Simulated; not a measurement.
TiTe2, stacking variants

Consider TiTe2 in the CdI2 type structure (space group P-3m1, No. 164; a = 3.6178 Å, c = 6.2248 Å; layered, stacked along the Cartesian z axis).

Each stacking is fully relaxed; a/√3 is a third of the long diagonal of a hexagonal layer's cell, and shifts in brackets are in units of the in-plane vectors.

Calculations: PBEsol-D3(BJ) (plane waves to 420 eV, PAW, spin-orbit coupling left out).

Notes on the quantities. energy relative to the base: σ→0; to 0.01 eV only: unlike meshes or grids.

```csv
variant,energy relative to the base,shortest interatomic distance
base,0.00 eV/atom,2.712 Å
"one layer a cell, next layer shifted by a/√3 the other way so that Te faces Te head-on, start R-3m",+0.10 eV/atom,2.718 Å
"two layers a cell, second turned by 180° and not shifted, start P6_3/mmc",+0.10 eV/atom,2.717 Å
"one layer a cell, next layer shifted by a/√3 one way so that Te sits over hollows between the Te below, start R-3m",+0.04 eV/atom,2.718 Å
"two layers a cell, second shifted by a/√3 one way, start P-3m1",+0.07 eV/atom,2.713 Å
"two layers a cell, second turned by 180° and shifted by a/√3 one way, start P6_3mc",+0.02 eV/atom,2.709 Å
```

Whether these cells are dynamically stable was not tested. All final runs are without spin polarisation.

The program is a first-principles code.
